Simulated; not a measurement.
The reference is Hf in the hcp (Mg type) structure (space group P6_3/mmc, No. 194; a = 3.204 Å, c = 5.073 Å; relaxed with 0.1 eV smearing). Axes: x lies along a and z along c of the hexagonal cell.

Structures relaxed with plane-wave PAW DFT at the PBE level (unnamed code 420 eV), without spin-orbit coupling.

Base:

Simulated powder pattern, Mo Kα, λ = 0.71073 Å (kinematic, ideal powder, no thermal factors, no anomalous dispersion; the 14 strongest lines at most, above 2 %, up to 2θ = 40°):

```csv
2θ (°),I/Imax (%),hkl
14.72,23,(100)
16.11,25,(002)
16.79,100,(101)
21.89,17,(102)
25.63,22,(110)
28.50,24,(103)
29.68,3.5,(200)
30.42,26,(112)
30.80,19,(201)
32.55,3.5,(004)
33.95,4.6,(202)
35.89,3.8,(104)
38.70,9.0,(203)
39.61,2.8,(210)
```

After one change:

Simulated powder pattern, Mo Kα, λ = 0.71073 Å (kinematic, ideal powder, no thermal factors, no anomalous dispersion; the 14 strongest lines at most, above 2 %, up to 2θ = 40°):

```csv
2θ (°),I/Imax (%)
14.60,15
14.66,16
14.69,16
16.13,49
16.58,35
16.68,34
16.73,33
16.80,100
25.45,15
25.49,15
25.60,14
30.44,15
30.47,17
30.78,13
```

Problem. Which of these changes matches the shifts?
A) biaxial strain −4.54 %, plane normal [001], relaxed out of plane
B) biaxial strain +3.34 %, plane normal [001], relaxed out of plane
C) uniaxial strain ε_xx = −1.40 %
D) strain tensor (xx, yy, zz, yz, xz, xy) = (+0.57, +0.37, −0.11, −0.47, −0.59, +0.36) %

Solution. D, strain tensor (xx, yy, zz, yz, xz, xy) = (+0.57, +0.37, −0.11, −0.47, −0.59, +0.36) %. Its volume per atom is 22.73 Å³ against 22.55 Å³, and its space group is P-1 (No. 2).

No phonon test of stability was made. All final runs are without spin polarisation.
